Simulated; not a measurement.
The reference is SrO in the rock salt structure (space group Fm-3m, No. 225; a = 5.122 Å). Axes: x, y, z lie along the cube axes.

The values are results of PBEsol (PAW; 420 eV plane waves; no spin-orbit coupling), not measurements.

It is then changed as follows: the cell is scaled by 1.0133 in all directions, atoms relaxed at fixed cell.

Problem. Predict the stress tensor and what it implies for the stiffness.

Solution. Stress of the strained cell less that of the base (GPa, compression positive):
```
  -3.40    0.00    0.00
   0.00   -3.40    0.00
   0.00    0.00   -3.40
```

Then B = −ΔP/(ΔV/V₀) with ΔV/V₀ = 0.0404 gives secant stiffness values (nonlinear terms included at this strain): B ≈ 84 GPa.

As a check, the harmonic strain energy −½ V₀ Δσ:ε is 7.1 meV/atom; the computed energy rise is 7.4 meV/atom.

No phonon test of stability was made.
